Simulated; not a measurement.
MoS2: element substitutions

The reference is MoS2 in the 2H-MoS2 type structure (space group P6_3/mmc, No. 194; a = 3.1090 Å, c = 11.7086 Å; layered, stacked along the Cartesian z axis).

Each row replaces one element on all its sites; cell and atoms are relaxed.

All numbers come from PBEsol-D3(BJ), no spin-orbit coupling, earlier PAW set.

```
variant  band gap  c/a ratio  lattice parameter a
-------  --------  ---------  -------------------
base      0.52 eV      3.766              3.109 Å
Mo → Ir      zero      3.163              3.309 Å
Mo → W    0.66 eV      3.780              3.115 Å
S → Ir       zero      4.827              2.722 Å
```

With W present, leaving out spin-orbit coupling can change the band edges. No phonon test of stability was made. As relaxed here, IrS2 and MoIr2 are hypothetical phases, not in the database extracts checked. The final runs are not spin-polarised. MoIr2 changed shape or symmetry markedly on relaxing and may have left the parent's structure type. IrS2 has a high density of states at the Fermi level and may be magnetic at this level.
